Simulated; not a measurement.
A structure of Al-slab on MoS2 (a run towards one local minimum of the spacing) (MoS2 trigonal-prismatic (1H); the planes next to the gap being S below and Al above; layers strained to one cell) off equilibrium:

```yaml
crystal:
  lattice:
    - [8.34465, 0.00000, 0.00000]
    - [-4.17233, 7.22668, 0.00000]
    - [0.00000, 0.00000, 30.98300]
  atoms:
    - { symbol: S, position: [0.23810, 0.04762, 0.29048] }
    - { symbol: S, position: [0.38095, 0.47619, 0.29048] }
    - { symbol: S, position: [0.52381, 0.90476, 0.29048] }
    - { symbol: S, position: [0.66667, 0.33333, 0.29048] }
    - { symbol: S, position: [0.80952, 0.76190, 0.29048] }
    - { symbol: S, position: [0.95238, 0.19048, 0.29048] }
    - { symbol: S, position: [0.09524, 0.61905, 0.29048] }
    - { symbol: Mo, position: [0.19048, 0.23810, 0.34083] }
    - { symbol: Mo, position: [0.33333, 0.66667, 0.34083] }
    - { symbol: Mo, position: [0.47619, 0.09524, 0.34083] }
    - { symbol: Mo, position: [0.61905, 0.52381, 0.34083] }
    - { symbol: Mo, position: [0.76191, 0.95238, 0.34083] }
    - { symbol: Mo, position: [0.90476, 0.38095, 0.34083] }
    - { symbol: Mo, position: [0.04762, 0.80952, 0.34083] }
    - { symbol: S, position: [0.23810, 0.04762, 0.39118] }
    - { symbol: S, position: [0.38095, 0.47619, 0.39118] }
    - { symbol: S, position: [0.52381, 0.90476, 0.39118] }
    - { symbol: S, position: [0.66667, 0.33333, 0.39118] }
    - { symbol: S, position: [0.80952, 0.76190, 0.39118] }
    - { symbol: S, position: [0.95238, 0.19048, 0.39118] }
    - { symbol: S, position: [0.09524, 0.61905, 0.39118] }
    - { symbol: Al, position: [0.11111, 0.22222, 0.48478] }
    - { symbol: Al, position: [0.11111, 0.55556, 0.48478] }
    - { symbol: Al, position: [0.11111, 0.88889, 0.48478] }
    - { symbol: Al, position: [0.44444, 0.22222, 0.48478] }
    - { symbol: Al, position: [0.44444, 0.55556, 0.48478] }
    - { symbol: Al, position: [0.44444, 0.88889, 0.48478] }
    - { symbol: Al, position: [0.77778, 0.22222, 0.48478] }
    - { symbol: Al, position: [0.77778, 0.55556, 0.48478] }
    - { symbol: Al, position: [0.77778, 0.88889, 0.48478] }
    - { symbol: Al, position: [0.22222, 0.44444, 0.55969] }
    - { symbol: Al, position: [0.22222, 0.77778, 0.55969] }
    - { symbol: Al, position: [0.22222, 0.11111, 0.55969] }
    - { symbol: Al, position: [0.55556, 0.44444, 0.55969] }
    - { symbol: Al, position: [0.55556, 0.77778, 0.55969] }
    - { symbol: Al, position: [0.55556, 0.11111, 0.55969] }
    - { symbol: Al, position: [0.88889, 0.44444, 0.55969] }
    - { symbol: Al, position: [0.88889, 0.77778, 0.55969] }
    - { symbol: Al, position: [0.88889, 0.11111, 0.55969] }
    - { symbol: Al, position: [0.33333, 0.33333, 0.63460] }
    - { symbol: Al, position: [0.33333, 0.66667, 0.63460] }
    - { symbol: Al, position: [0.33333, 0.00000, 0.63460] }
    - { symbol: Al, position: [0.66667, 0.33333, 0.63460] }
    - { symbol: Al, position: [0.66667, 0.66667, 0.63460] }
    - { symbol: Al, position: [0.66667, 0.00000, 0.63460] }
    - { symbol: Al, position: [0.00000, 0.33333, 0.63460] }
    - { symbol: Al, position: [0.00000, 0.66667, 0.63460] }
    - { symbol: Al, position: [0.00000, 0.00000, 0.63460] }
    - { symbol: Al, position: [0.11111, 0.22222, 0.70951] }
    - { symbol: Al, position: [0.11111, 0.55556, 0.70951] }
    - { symbol: Al, position: [0.11111, 0.88889, 0.70951] }
    - { symbol: Al, position: [0.44444, 0.22222, 0.70951] }
    - { symbol: Al, position: [0.44444, 0.55556, 0.70951] }
    - { symbol: Al, position: [0.44444, 0.88889, 0.70951] }
    - { symbol: Al, position: [0.77778, 0.22222, 0.70951] }
    - { symbol: Al, position: [0.77778, 0.55556, 0.70951] }
    - { symbol: Al, position: [0.77778, 0.88889, 0.70951] }
```

Method: PBE+D3(BJ) (plane waves to 420 eV, PAW). No spin–orbit coupling; the runs are not spin-polarised. Its k-point mesh 5×5×1, Fermi–Dirac width 0.05 eV. A dipole correction is on.

### Question
What forces act on the atoms (eV/Å, in the order given)?

### Answer
```json
[
 {"atom": "S1", "Fx": "-0.003", "Fy": "-0.001", "Fz": "-0.157"},
 {"atom": "S2", "Fx": "0.000", "Fy": "0.002", "Fz": "-0.153"},
 {"atom": "S3", "Fx": "-0.002", "Fy": "-0.001", "Fz": "-0.153"},
 {"atom": "S4", "Fx": "0.000", "Fy": "0.000", "Fz": "-0.163"},
 {"atom": "S5", "Fx": "0.001", "Fy": "0.003", "Fz": "-0.157"},
 {"atom": "S6", "Fx": "0.002", "Fy": "-0.002", "Fz": "-0.157"},
 {"atom": "S7", "Fx": "0.002", "Fy": "-0.001", "Fz": "-0.153"},
 {"atom": "Mo8", "Fx": "0.007", "Fy": "-0.028", "Fz": "-0.152"},
 {"atom": "Mo9", "Fx": "0.000", "Fy": "0.000", "Fz": "-0.143"},
 {"atom": "Mo10", "Fx": "-0.010", "Fy": "-0.009", "Fz": "-0.142"},
 {"atom": "Mo11", "Fx": "-0.003", "Fy": "0.014", "Fz": "-0.142"},
 {"atom": "Mo12", "Fx": "0.021", "Fy": "0.020", "Fz": "-0.152"},
 {"atom": "Mo13", "Fx": "0.013", "Fy": "-0.004", "Fz": "-0.142"},
 {"atom": "Mo14", "Fx": "-0.028", "Fy": "0.008", "Fz": "-0.152"},
 {"atom": "S15", "Fx": "-0.014", "Fy": "-0.003", "Fz": "0.409"},
 {"atom": "S16", "Fx": "0.034", "Fy": "0.118", "Fz": "0.426"},
 {"atom": "S17", "Fx": "-0.119", "Fy": "-0.029", "Fz": "0.426"},
 {"atom": "S18", "Fx": "0.000", "Fy": "0.000", "Fz": "0.378"},
 {"atom": "S19", "Fx": "0.004", "Fy": "0.013", "Fz": "0.409"},
 {"atom": "S20", "Fx": "0.009", "Fy": "-0.010", "Fz": "0.409"},
 {"atom": "S21", "Fx": "0.085", "Fy": "-0.088", "Fz": "0.426"},
 {"atom": "Al22", "Fx": "-0.024", "Fy": "-0.026", "Fz": "-0.095"},
 {"atom": "Al23", "Fx": "-0.027", "Fy": "0.028", "Fz": "-0.302"},
 {"atom": "Al24", "Fx": "-0.010", "Fy": "0.034", "Fz": "-0.095"},
 {"atom": "Al25", "Fx": "-0.009", "Fy": "-0.019", "Fz": "-0.052"},
 {"atom": "Al26", "Fx": "-0.010", "Fy": "-0.038", "Fz": "-0.302"},
 {"atom": "Al27", "Fx": "0.038", "Fy": "0.010", "Fz": "-0.302"},
 {"atom": "Al28", "Fx": "0.021", "Fy": "0.002", "Fz": "-0.052"},
 {"atom": "Al29", "Fx": "-0.012", "Fy": "0.017", "Fz": "-0.052"},
 {"atom": "Al30", "Fx": "0.034", "Fy": "-0.008", "Fz": "-0.095"},
 {"atom": "Al31", "Fx": "0.013", "Fy": "0.000", "Fz": "0.100"},
 {"atom": "Al32", "Fx": "-0.007", "Fy": "-0.011", "Fz": "0.100"},
 {"atom": "Al33", "Fx": "0.014", "Fy": "-0.009", "Fz": "0.054"},
 {"atom": "Al34", "Fx": "0.008", "Fy": "-0.005", "Fz": "0.121"},
 {"atom": "Al35", "Fx": "-0.006", "Fy": "0.011", "Fz": "0.100"},
 {"atom": "Al36", "Fx": "0.001", "Fy": "0.010", "Fz": "0.121"},
 {"atom": "Al37", "Fx": "-0.009", "Fy": "-0.004", "Fz": "0.121"},
 {"atom": "Al38", "Fx": "-0.015", "Fy": "-0.008", "Fz": "0.054"},
 {"atom": "Al39", "Fx": "0.000", "Fy": "0.017", "Fz": "0.054"},
 {"atom": "Al40", "Fx": "-0.001", "Fy": "0.021", "Fz": "-0.113"},
 {"atom": "Al41", "Fx": "0.000", "Fy": "0.000", "Fz": "-0.089"},
 {"atom": "Al42", "Fx": "0.005", "Fy": "-0.009", "Fz": "-0.111"},
 {"atom": "Al43", "Fx": "0.000", "Fy": "0.000", "Fz": "-0.129"},
 {"atom": "Al44", "Fx": "-0.010", "Fy": "0.001", "Fz": "-0.111"},
 {"atom": "Al45", "Fx": "-0.018", "Fy": "-0.011", "Fz": "-0.113"},
 {"atom": "Al46", "Fx": "0.006", "Fy": "0.009", "Fz": "-0.111"},
 {"atom": "Al47", "Fx": "0.019", "Fy": "-0.010", "Fz": "-0.113"},
 {"atom": "Al48", "Fx": "0.000", "Fy": "0.000", "Fz": "-0.113"},
 {"atom": "Al49", "Fx": "-0.012", "Fy": "0.004", "Fz": "0.090"},
 {"atom": "Al50", "Fx": "0.004", "Fy": "0.010", "Fz": "0.079"},
 {"atom": "Al51", "Fx": "0.010", "Fy": "0.008", "Fz": "0.090"},
 {"atom": "Al52", "Fx": "-0.005", "Fy": "0.004", "Fz": "0.086"},
 {"atom": "Al53", "Fx": "-0.010", "Fy": "-0.002", "Fz": "0.079"},
 {"atom": "Al54", "Fx": "0.007", "Fy": "-0.008", "Fz": "0.079"},
 {"atom": "Al55", "Fx": "-0.001", "Fy": "-0.007", "Fz": "0.086"},
 {"atom": "Al56", "Fx": "0.006", "Fy": "0.002", "Fz": "0.086"},
 {"atom": "Al57", "Fx": "0.002", "Fy": "-0.012", "Fz": "0.090"}
]
```
